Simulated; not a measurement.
Run on C (C2/m, 2 atoms in the cell): zone-centre phonon calculation.

Method: LDA (PW92), default PAW files made with PBE (plane waves).

```
CELL_PARAMETERS angstrom
      2.12094    -1.22460     0.00000
      2.12094     1.22460     0.00000
     -1.37493     0.00000     3.49233
ATOMIC_POSITIONS crystal
  C  0.83336 0.83336 0.00009
  C  0.16664 0.16664 0.99991
```

Reference input (self-consistent single point, DFT, LDA (PW92), plane waves, default PAW files made with PBE): basis.ecutwfc = 30.9 Ry; kpoints.mp_grid.grid = 12 12 7; hamiltonian.xc = lda; hamiltonian.pseudopotentials = {kind: paw} (the program's default PAW files); scf.occupations.method = fermi_dirac; scf.occupations.width = 0.0073 Ry. This run's input differs from it in these lines:

Input:
```diff
@@ -16,7 +16,8 @@
 scf:
-  occupations: { method: fermi_dirac, width: 0.0073 Ry }
-output:
-  forces: true
-  eigenvalues: true
-  stress: true
+  occupations: { method: fixed }
+  convergence: { dr2_threshold: 1.0e-07 eV }
+phonons:
+  method: dfpt
+  dielectric: true
+  rigid_motions: translations
```

The program printed (abridged):

```
SCF iter   1: F=—  HF=-485.962154 eV  |F-HF|=—  |Δ(HF+E_count)|=         —  Δρ=5.91e-3  dr2=1.99e-3  ethr=1.77e-3  ⟨swp⟩=3.8  Hψ=22641  notcnv=0  defer=808
all-band conjugate gradients solve this SCF's bands
preconditioner: auto → none
SCF iter   2: F=—  HF=-485.962029 eV  |F-HF|=—  |Δ(HF+E_count)|=   1.25e-4  Δρ=2.83e-3  dr2=4.62e-4  ethr=2.48e-5  ⟨swp⟩=2.6  Hψ=9370  notcnv=0  defer=1002
SCF iter   3: F=—  HF=-485.961937 eV  |F-HF|=—  |Δ(HF+E_count)|=   9.25e-5  Δρ=1.61e-4  dr2=5.61e-6  ethr=5.77e-6  ⟨swp⟩=2.0  Hψ=5068  notcnv=0  defer=1012
SCF iter   4: F=—  HF=-485.961935 eV  |F-HF|=—  |Δ(HF+E_count)|=   2.27e-6  Δρ=4.81e-5  dr2=3.83e-7  ethr=7.02e-8  ⟨swp⟩=2.3  Hψ=6043  notcnv=0  defer=1
iter 5 did not close the SCF: its close was put off for the readings that it lacked (scf_convergence_deferred on its scf_iter line)
SCF iter   5: F=-485.961934 eV  HF=-485.961934 eV  |F-HF|=4.63e-9  |Δ(HF+E_count)|=   1.46e-7  Δρ=7.82e-6  dr2=8.61e-9  ethr=4.78e-9  ⟨swp⟩=2.4  Hψ=6005  notcnv=0  defer=1
SCF iter   6: F=-485.961934 eV  HF=-485.961934 eV  |F-HF|=2.59e-11  |Δ(HF+E_count)|=   2.95e-9  Δρ=7.46e-7  dr2=6.20e-11  ethr=1.08e-10  ⟨swp⟩=7.6  Hψ=27035  notcnv=0
SCF 1 converged in 6 iterations: F = -485.961934 eV  dr2 = 6.20e-11
DFPT response loops at Γ: preconditioner auto → none (the input reference at scf.mixing.eps_inf says where Resta's filter doesn't serve); β = 0.50 …
── the response to a field inside a basis, on 36×36×10 k-points: an SCF that follows is theirs, and a resumed run solves both again ──
Crystal: 2 atoms, lattice volume = 18.141 Å³
Bands: 5, of which v1, the nominal top of the filled ones, is band 4 counted from 1 (3 counted from 0)
k-points: 3330 of 12960
Initial density: handed on by an earlier stage of this run
Initial wavefunctions: pseudopotential atomic-orbital guess (no wavefunctions were taken with the density)
Eigensolver: Dense (3330 Hₖ)
   [... lines left out ...]
WARN: field response: inside a basis, on 36×36×10 points, no mesh in reach settles it …
WARN: field response: ε∞ stands inside a basis, on 36×36×10 points …
Free energy (F): -485.961934 eV
Fermi energy:    6.158236 eV
   [... lines left out ...]
      ω (cm⁻¹)  modes    IR ((D/Å)²/amu)
        888.47      1             0.0000
       1583.58      1             0.0000
       1584.28      1             0.0000
  optical modes at Γ + LO–TO along q̂ = [0.0000, 0.0000, 1.0000]:
      ω (cm⁻¹)  modes    IR ((D/Å)²/amu)
        888.47      1             0.0000
       1583.58      1             0.0000
       1584.28      1             0.0000
```

The run took 9 SCF iterations in all: 6 for the ground state, the others for the SCF on the denser mesh of the field response.

Summary of the result:
- Free energy E − TS (on the zero of these files): -485.9619 eV
- Top of the valence band (on the code's own zero): 6.16 eV
- Gap on the k-point mesh: 0.49 eV (an artefact of the mesh: these are stacked graphite layers, a semimetal whose bands meet between the mesh's points, and fixed occupations treat it as an insulator)
- Zone-centre frequencies (cm⁻¹; negative means imaginary): 0, 0, 0, 888, 1584, 1584
- ε∞ on 36×36×10 k-points (xx, yy, zz): 109, 219, 8.82. None of the three is settled, and the difference between xx and yy is an artefact of the mesh: the program puts the error of ε∞ at about 180
- Born charges at this mesh (mean of the diagonal, e): C 0.00, C 0.00

The starting cell comes from a database of computed structures (which also holds hypothetical and non-ambient phases and stackings), without a prior relaxation at this level. Its lattice was rescaled by up to half a per cent.

Cost on one core of a shared machine: roughly 2 min.
